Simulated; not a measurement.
# InP under a change: uniaxial strain ε_yy = +3.36 %

Consider InP in the zinc blende structure (space group F-43m, No. 216; a = 5.959 Å). Axes: x, y, z lie along the cube axes.

Modification: the cell is stretched by 3.36 % along y with no lateral relaxation, atoms relaxed at fixed cell.

The values are results of Kohn–Sham DFT with the PBE functional, run with PAW and 420 eV plane waves, without spin-orbit coupling, not measurements. Γ-centred 10×10×10 mesh, Fermi–Dirac width 0.05 eV.

| quantity | base | changed | shift |
|---|---|---|---|
| energy relative to the base (free energy F) | 0 meV/atom | +7.9 meV/atom | +7.9 meV/atom |
| pressure (mean of the normal stresses, compression positive) | 0.00 GPa | -1.83 GPa | -1.83 GPa |
| band gap | 0.44 eV | 0.21 eV | -0.237 eV |
| gap character | direct at Γ | direct at Γ | – |
| valence-band top at Γ (three highest levels, from the VBM) | 0.00, 0.00, 0.00 eV | 0.00, 0.00, -0.15 eV | – |
| valley order (the lowest conduction-band minima on the path, energy above the VBM, named in the base's zone) | Γ 0.44 eV; L along ⟨111⟩ 1.38 eV; X along ⟨100⟩ 1.85 eV | Γ 0.21 eV; L along [1-1-1] 1.24 eV | – |
| stress (xx, yy, zz, yz, xz, xy; compression positive) | – | (-1.34, -2.80, -1.34, 0.00, 0.00, 0.00) GPa | – |

Cost of the whole job for the changed cell (relaxation, final SCF and bands): around 30 core-seconds (rough).

No phonon test of stability was made. A zero or small gap of InP under uniaxial strain ε_yy = +3.36 % can be the functional's error rather than a property of the material. k-point labels follow each cell's own Brillouin zone.
